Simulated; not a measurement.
## Contacts of Mo

Plane-wave PAW runs of the program at PBE, 420 eV, without spin–orbit coupling and spin-polarised for magnetic metals alone: periodic stacks cut from bulk faces, the metal strained to the host, one local minimum each, barriers from the potential line-up. PBE gaps are too small, so electron and hole barriers sum to less than measured. The strain listed is the mean over two in-plane directions: on AlN and SiC the metal is compressed along one and stretched along the other, each by far more than this mean suggests.

```
metal face       host face  atoms; faces of host | metal; metal's strain (%)  hole barrier (eV)  electron barrier (eV)
------------  ------------  ------------------------------------------------  -----------------  ---------------------
(1) Mo (001)   Mg2Si (001)                           28; Si/Si | Mo/Mo; +0.7         (withheld)             (withheld)
(2) Mo (110)  AlN-wz (100)                        125; AlN/AlN | Mo/Mo; -0.5               1.98                   2.05
(3) Mo (110)  HfO2-m (010)                           56; Hf/Hf | Mo/Mo; -1.8         (withheld)             (withheld)
(4) Mo (110)  SiC-3C (001)                           53; Si/Si | Mo/Mo; +1.0               0.90                   0.47
```

Problem. Some entries are withheld; supply them.

Solution. 
- (1) Mo (001), hole barrier (eV): 0.08
- (1) Mo (001), electron barrier (eV): 0.14
- (3) Mo (110), hole barrier (eV): 2.04
- (3) Mo (110), electron barrier (eV): 2.00
